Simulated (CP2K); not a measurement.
How far to go with shifted k-point meshes: CdTe (R3m, 2 atoms in the cell)

```yaml
crystal:
  lattice:
    - [4.59580, 0.00000, 0.00000]
    - [2.29790, 3.98008, 0.00000]
    - [2.29790, 1.32669, 3.75245]
  atoms:
    - { symbol: Cd, position: [0.00444, 0.00444, 0.00444] }
    - { symbol: Te, position: [0.25000, 0.25000, 0.25000] }
```

Level of theory: PBE, GPW, DZVP-MOLOPT-SR-GTH basis, GTH-PBE potentials (GTH_POTENTIALS) run with CP2K 2026.2.

Base settings: CUTOFF = 500 Ry; REL_CUTOFF = 60 Ry; SMEAR/METHOD = FERMI_DIRAC; ELECTRONIC_TEMPERATURE = 580.23 K; KPOINTS/SCHEME = MONKHORST-PACK 3 3 3; XC_FUNCTIONAL = PBE; Cd/BASIS_SET = DZVP-MOLOPT-SR-GTH; Cd/POTENTIAL = GTH-PBE-q12; Te/BASIS_SET = DZVP-MOLOPT-SR-GTH; Te/POTENTIAL = GTH-PBE-q6.

Shifted meshes do not hold Γ, so a gap read on them misses any band edge there.

Only quantities that move along the ladder and can be compared are tabulated.

The starting cell has typed, rounded lattice constants, without a prior relaxation at this level. Its lattice was rescaled by up to half a per cent. One atom was moved a little off its site on purpose. Spin-orbit coupling is off. Values carry the incompleteness of an atom-centred basis. In the base run, with a pressure of about 4 GPa the cell is away from its equilibrium volume at this level.

```csv
KPOINTS/SCHEME,free energy less the last step's (meV/atom),pressure (GPa),largest difference of a force vector from the last step's (eV/Å),gap on the mesh (eV)
MONKHORST-PACK 2 2 2,18.23,3.11,0.491,2.492
MACDONALD 3 3 3 0.1666666667 0.1666666667 0.1666666667,-0.19,2.92,0.107,2.152
MONKHORST-PACK 4 4 4,-0.46,2.90,0.029,1.857
MACDONALD 5 5 5 0.1 0.1 0.1,-0.18,2.91,0.008,1.624
MONKHORST-PACK 6 6 6,-0.06,2.91,0.002,1.456
MACDONALD 7 7 7 0.07142857143 0.07142857143 0.07142857143,-0.02,2.91,0.000,1.334
MONKHORST-PACK 8 8 8,0.00,2.91,0.000,1.242
MACDONALD 9 9 9 0.05555555556 0.05555555556 0.05555555556,0.00,2.91,0.000,1.172
MONKHORST-PACK 10 10 10,0.00,2.91,0.000,1.117
MACDONALD 11 11 11 0.04545454545 0.04545454545 0.04545454545,0.00,2.91,0.000,1.073
MACDONALD 13 13 13 0.03846153846 0.03846153846 0.03846153846,0.00,2.91,0.000,1.009
MONKHORST-PACK 14 14 14,0.00,2.91,0.000,0.985
MACDONALD 15 15 15 0.03333333333 0.03333333333 0.03333333333,0.00,2.91,0.000,0.964
MACDONALD 17 17 17 0.02941176471 0.02941176471 0.02941176471,0.00,2.91,0.000,0.933
MACDONALD 19 19 19 0.02631578947 0.02631578947 0.02631578947,0.00,2.91,0.000,0.909
```

Coarsest KPOINTS/SCHEME that holds the free energy within 1 meV/atom of the last step, with all finer ones: MACDONALD 3 3 3 0.1666666667 0.1666666667 0.1666666667; the step before is off by 18 meV/atom.

Coarsest KPOINTS/SCHEME that holds the forces within 0.01 eV/Å of the last step, with all finer ones: MACDONALD 5 5 5 0.1 0.1 0.1; the step before is off by 0.029 eV/Å.
